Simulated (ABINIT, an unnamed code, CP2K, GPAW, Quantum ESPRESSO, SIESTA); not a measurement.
## NbAu2 (P1, 3 atoms in the cell) computed with different codes at matched settings

Self-consistent single point.

```
CELL_PARAMETERS angstrom
      4.67647     0.00000     0.00000
     -2.33824     4.04994     0.00000
      0.00000     0.00000     2.74310
ATOMIC_POSITIONS crystal
  Nb 0.00929 0.01657 0.99113
  Au 0.66379 0.32103 0.49230
  Au 0.32692 0.66241 0.51656
```

Shared settings, as the unnamed code writes them: kpoints.mp_grid.grid = 5 5 7; scf.occupations.method = fermi_dirac; scf.occupations.width = 0.136 eV. Potentials and cutoffs stand in the table.

```csv
code,model,pressure (GPa),largest force (eV/Å),cutoff
GPAW,"LDA (Perdew-Wang 92), GPAW PAW datasets LDA (gpaw-data 1.0.1)",-7.43,0.627,600 eV
Quantum ESPRESSO,"LDA (PZ), GBRV 1.5 ultrasoft (LDA) pseudopotentials",-9.58,0.589,40 Ry
SIESTA,"LDA PW92, numerical atomic orbitals DZP, PseudoDojo LDA standard norm-conserving potentials (rewritten from UPF to PSML)",-10.37,0.667,grid 400 Ry
ABINIT,"LDA (PW92), PAW (JTH v2.0 LDA PAW)",-9.17,0.595,52 Ry
unnamed code,"LDA (PW92), PAW files made with PBE",-9.28,0.588,default
CP2K,"LDA (Pade form), GPW, DZVP-MOLOPT-SR-GTH basis, GTH-PADE potentials (GTH_POTENTIALS)",-6.49,0.689,grid 500 Ry
```

Size of the force on each atom (eV/Å): Sizes of forces hide their directions.

```tsv
code	Nb1	Au2	Au3
GPAW	0.512	0.627	0.351
Quantum ESPRESSO	0.504	0.589	0.328
SIESTA	0.559	0.667	0.360
ABINIT	0.501	0.595	0.333
unnamed code	0.502	0.588	0.328
CP2K	0.566	0.689	0.375
```

On the unnamed code's run: spin-orbit coupling is off. Spin polarisation is off.

The spread over the programs that give each value: pressure within 3.88 GPa; largest force within 0.101 eV/Å.

SIESTA and CP2K use small atom-centred bases, whose incompleteness enters pressures, forces and empty levels differently from a plane-wave cutoff. The unnamed code's pressure is given at a fixed set of plane waves, as the other plane-wave codes print theirs; with its correction for the finite basis it is -9.25 GPa. The same LDA comes in different parametrisations, which differ slightly. In the pressure, GPAW (by 1.80), SIESTA (by 1.14) and CP2K (by 2.74) lie more than 1 GPa from the median of the plane-wave programs. In the force vectors, SIESTA (by 0.082) and CP2K (by 0.101) lie more than 0.08 eV/Å from the median of the plane-wave programs.

The starting cell comes from a database of computed structures (which also holds hypothetical and non-ambient phases and stackings), without a prior relaxation at this level. Its atoms were displaced at random from the sites of space group no. 191.

Left out of this page: Elk (not drawn, or without a comparable value).

Keys are those of the unnamed code.
